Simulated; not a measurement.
## Worked sum: energy of one form of TaTe over another

We look at the energy of one form of TaTe over another. The value is E(A) − E(B), in meV per atom.

A: TaTe (rock salt, Fm-3m), 2 atoms in the cell; this is a structure built by hand that this text hasn't matched to a measured one; metallic (partly filled levels) with PBE.
```xyz
2
Lattice="0.0000 2.8486 2.8486 2.8486 0.0000 2.8486 2.8486 2.8486 0.0000" Properties=species:S:1:pos:R:3 pbc="T T T"
Ta     0.0000     0.0000     0.0000
Te     2.8486     2.8486     2.8486
```

B: TaTe (Cmcm), 4 atoms in the cell; this is a structure built by hand that this text hasn't matched to a measured one; metallic (partly filled levels) with PBE.
```xyz
4
Lattice="3.6069 0.0000 0.0000 0.0000 0.0000 -4.7637 -1.8034 5.0935 0.0000" Properties=species:S:1:pos:R:3 pbc="T T T"
Te     0.0000     3.6962    -1.1909
Ta     0.0000     0.7919    -1.1909
Te     1.8034     1.3973    -3.5728
Ta     1.8034     4.3016    -3.5728
```

Setting: static, neutral cells (PAW) whose structures rest at the PBE level. The program runs with its default PAW set. Other levels take these structures, unless marked own geometry. A dispersion term (D3(BJ), or D4 for r2SCAN) was computed beside these levels and is taken off wherever the name lacks it. The runs are scalar-relativistic, without spin-orbit coupling. No phonons were computed, so the higher form may be unstable once its symmetry is let go.

Total energies of the cells in eV, at zero smearing width. They compare only within one column; the weights balance every element.

```json
[
 {"cell": "A: TaTe (rock salt)", "atoms": "2", "weight": "+2", "PBE": "-16910.59785", "r2SCAN (own geometry)": "-16937.49903"},
 {"cell": "B: TaTe (Cmcm)", "atoms": "4", "weight": "−1", "PBE": "-33823.97396", "r2SCAN (own geometry)": "-33877.97297"}
]
```

PBE: 2 × (-16910.59785) − (-33823.97396) = 2.778 eV; dividing by 4 atoms gives 695 meV/atom.

r2SCAN (own geometry): 2 × (-16937.49903) − (-33877.97297) = 2.975 eV; dividing by 4 atoms gives 744 meV/atom.

What follows from the PBE value: Against the thermal energy at 300 K, k_BT = 25.9 meV, the difference of 694.6 meV per atom is 27 k_BT. To turn the order at 1000 K, where k_BT = 86.2 meV, the higher one would need 8.1 k_B per atom more entropy.
